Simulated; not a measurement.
Base system: Si3N4 (space group I-43d, No. 220; a = 6.455 Å), a cubic polymorph other than the familiar α, β and γ phases.

The values are results of PBEsol (PAW; 420 eV plane waves; spin-orbit coupling left out), not measurements.

Base values:

| Property | Value |
|---|---|
| Gap character | indirect, k = (0, 1/3, 1/3) in the run's primitive reciprocal basis → Γ–H (50 % along) |
| Pressure | 0.00 GPa |

One thing is altered: every lattice vector is stretched by 1.40 %; the atoms relax in the strained cell.

Q: Estimate the effect on the energy relative to the base.

A: The energy increases by 13 meV/atom.

Q: How does this affect the pressure?

A: The pressure goes from zero to -10.07 GPa.

Stability against distortions was not tested.
